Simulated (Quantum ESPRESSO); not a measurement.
Input and output of a self-consistent single point for Ba (Im-3m, 1 atom in the cell) (Quantum ESPRESSO).

Method of the run: PBE, PseudoDojo fully relativistic norm-conserving (PBE) pseudopotentials (plane waves; Quantum ESPRESSO). Spin–orbit coupling is off: the input sets neither `noncolin` nor `lspinorb`, so the code averages the fully relativistic potential to a scalar-relativistic one.

```
Ba
1.0
   -2.47235     2.47235     2.47235
    2.47235    -2.47235     2.47235
    2.47235     2.47235    -2.47235
Ba
1
Direct
  0.00000   0.00000   0.00000
```

Reference input (self-consistent single point, DFT, PBE, plane waves, SSSP 1.1.2 efficiency (PBE) pseudopotentials): ecutwfc = 45 Ry; ecutrho = 360 Ry; occupations = smearing; smearing = marzari-vanderbilt; degauss = 0.0099958 Ry; potentials = {Ba: Ba.pbe-spn-kjpaw_psl.1.0.0.UPF}; K_POINTS = automatic 6 6 6 0 0 0; conv_thr = 1e-08 Ry; mixing_beta = 0.3. This run's input differs from it in these lines:

```diff
@@ -12,4 +12,3 @@
   ntyp = 1
-  ecutwfc = 45
-  ecutrho = 360
+  ecutwfc = 60
   occupations = 'smearing'
@@ -23,3 +22,3 @@
 ATOMIC_SPECIES
-Ba   137.3270  Ba.pbe-spn-kjpaw_psl.1.0.0.UPF
+Ba   137.3270  Ba.upf
 ATOMIC_POSITIONS crystal
```

The program printed (abridged):

```
     Self-consistent Calculation

     iteration #  1     ecut=    60.00 Ry     beta= 0.30

     Threshold (ethr) on eigenvalues was too large:
     Diagonalizing with lowered threshold

     c_bands:  1 eigenvalues not converged
     c_bands:  1 eigenvalues not converged
     c_bands:  1 eigenvalues not converged

     total energy              =     -56.01781281 Ry
     estimated scf accuracy    <       0.00107762 Ry

     iteration #  2     ecut=    60.00 Ry     beta= 0.30

     total energy              =     -56.01801789 Ry
     estimated scf accuracy    <       0.00051977 Ry

     iteration #  3     ecut=    60.00 Ry     beta= 0.30

     total energy              =     -56.01807106 Ry
     estimated scf accuracy    <       0.00001914 Ry

   [... 6 blocks of this kind left out ...]

     iteration # 10     ecut=    60.00 Ry     beta= 0.30

     total energy              =     -56.01808247 Ry
     estimated scf accuracy    <       0.00000003 Ry

     iteration # 11     ecut=    60.00 Ry     beta= 0.30
     End of self-consistent calculation

     the Fermi energy is     6.2331 ev

!    total energy              =     -56.01808248 Ry
     estimated scf accuracy    <          8.6E-09 Ry
     smearing contrib. (-TS)   =      -0.00031061 Ry
     internal energy E=F+TS    =     -56.01777187 Ry

     convergence has been achieved in  11 iterations

     Forces acting on atoms (cartesian axes, Ry/au):

     atom    1 type  1   force =     0.00000000    0.00000000    0.00000000

     Total force =     0.000000     Total SCF correction =     0.000000

          total   stress  (Ry/bohr**3)                   (kbar)     P=        5.51
   0.00003743  -0.00000000  -0.00000000            5.51       -0.00       -0.00
  -0.00000000   0.00003743  -0.00000000           -0.00        5.51       -0.00
  -0.00000000  -0.00000000   0.00003743           -0.00       -0.00        5.51

   JOB DONE.
```

The run converged in 11 iterations. Against the reference run the pressure hardly changes (0.56 to 0.55 GPa). The full log also holds: “c_bands:  1 eigenvalues not converged”.

The starting cell has typed, rounded lattice constants, without a prior relaxation at this level. Its lattice was rescaled by a random factor within 2.5 % of one.
